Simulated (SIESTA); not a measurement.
## Parameter sweep on TiPbO₃ (P4mm, 5 atoms in the cell)

```
CELL_PARAMETERS angstrom
      3.89920     0.00000     0.00000
      0.00000     3.89920     0.00000
      0.00000     0.00000     4.14990
ATOMIC_POSITIONS crystal
  Pb 0.00000 0.00000 0.00000
  Ti 0.50000 0.50000 0.53820
  O  0.50000 0.50000 0.11300
  O  0.50000 0.00000 0.61500
  O  0.00000 0.50000 0.61500
```

Base run A: GGA PBE, numerical atomic orbitals TZP, PseudoDojo PBE standard norm-conserving potentials (rewritten from UPF to PSML) run with SIESTA, self-consistent single point.

Its settings: XC.functional = GGA; XC.authors = PBE; potentials = PseudoDojo PBE standard; PAO.BasisSize = TZP; PAO.EnergyShift = 0.01 Ry; MeshCutoff = 400 Ry; kgrid.MonkhorstPack = 9 9 8; OccupationFunction = FD; ElectronicTemperature = 100 meV; MaxSCFIterations = 150; SCF.Mixer.Method = Pulay; SCF.Mixer.Weight = 0.25; SCF.Mixer.History = 8; SCF.DM.Tolerance = 1.0E-05.

The starting cell comes from a database of published, mostly measured structures (it also holds non-ambient and calculated ones), without a prior relaxation at this level. Spin-orbit coupling is off. Values carry the incompleteness of an atom-centred basis. In the base run, with a pressure of about 4 GPa the cell is away from its equilibrium volume at this level.

A dash stands where there is no value to compare (another energy zero or no entropy term, no result, no spin, no clean gap, or a mesh too coarse for one). Total energies depend on the potentials, the functional and any Hubbard or dispersion term, so they are compared only between runs that share all of them.

Run A gave: pressure (GPa) 3.79; largest force (eV/Å) 0.298; gap on the mesh (eV) 1.749.

Runs:
- B: DFTU.ProjectorGenerationMethod: default → 2; DFTU.CutoffNorm: default → 0.9; DFTU.FirstIteration: default → true; DFTU.proj: default → [Ti 1, n=3 2, 1.00 0.00, 0.00 0.00] [GGA PBE+U]
- C: DFTU.ProjectorGenerationMethod: default → 2; DFTU.CutoffNorm: default → 0.9; DFTU.FirstIteration: default → true; DFTU.proj: default → [Ti 1, n=3 2, 2.00 0.00, 0.00 0.00] [GGA PBE+U]
- D: DFTU.ProjectorGenerationMethod: default → 2; DFTU.CutoffNorm: default → 0.9; DFTU.FirstIteration: default → true; DFTU.proj: default → [Ti 1, n=3 2, 3.00 0.00, 0.00 0.00] [GGA PBE+U]
- E: DFTU.ProjectorGenerationMethod: default → 2; DFTU.CutoffNorm: default → 0.9; DFTU.FirstIteration: default → true; DFTU.proj: default → [Ti 1, n=3 2, 4.00 0.00, 0.00 0.00] [GGA PBE+U]
- F: DFTU.ProjectorGenerationMethod: default → 2; DFTU.CutoffNorm: default → 0.9; DFTU.FirstIteration: default → true; DFTU.proj: default → [Ti 1, n=3 2, 5.00 0.00, 0.00 0.00] [GGA PBE+U]
- G: DFTU.ProjectorGenerationMethod: default → 2; DFTU.CutoffNorm: default → 0.9; DFTU.FirstIteration: default → true; DFTU.proj: default → [Ti 1, n=3 2, 6.00 0.00, 0.00 0.00] [GGA PBE+U]
- H: DFTU.ProjectorGenerationMethod: default → 2; DFTU.CutoffNorm: default → 0.9; DFTU.FirstIteration: default → true; DFTU.proj: default → [Ti 1, n=3 2, 7.00 0.00, 0.00 0.00] [GGA PBE+U]
- I: DFTU.ProjectorGenerationMethod: default → 2; DFTU.CutoffNorm: default → 0.9; DFTU.FirstIteration: default → true; DFTU.proj: default → [Ti 1, n=3 2, 8.00 0.00, 0.00 0.00] [GGA PBE+U]

**Question.** What does run G change against A?

**Answer.** The pressure goes from 3.79 to 9.74 GPa, the largest force goes from 0.298 to 1.737 eV/Å and the gap on the mesh goes from 1.749 to 2.767 eV.

**Question.** What does run I change against A?

**Answer.** The pressure goes from 3.79 to 11.82 GPa, the largest force goes from 0.298 to 2.245 eV/Å and the gap on the mesh goes from 1.749 to 2.747 eV.

**Question.** What does run D change against A?

**Answer.** The pressure goes from 3.79 to 6.71 GPa, the largest force goes from 0.298 to 0.998 eV/Å and the gap on the mesh goes from 1.749 to 2.205 eV.

```
run  pressure (GPa)  largest force (eV/Å)  gap on the mesh (eV)  Hubbard energy (eV/atom)
---  --------------  --------------------  --------------------  ------------------------
A              3.79                 0.298                 1.749                         –
B              4.75                 0.527                 1.891                     0.175
C              5.72                 0.760                 2.043                     0.346
D              6.71                 0.998                 2.205                     0.512
E              7.70                 1.239                 2.381                     0.672
F              8.72                 1.486                 2.568                     0.826
G              9.74                 1.737                 2.767                     0.973
H             10.78                 1.990                 2.762                     1.114
I             11.82                 2.245                 2.747                     1.248
```
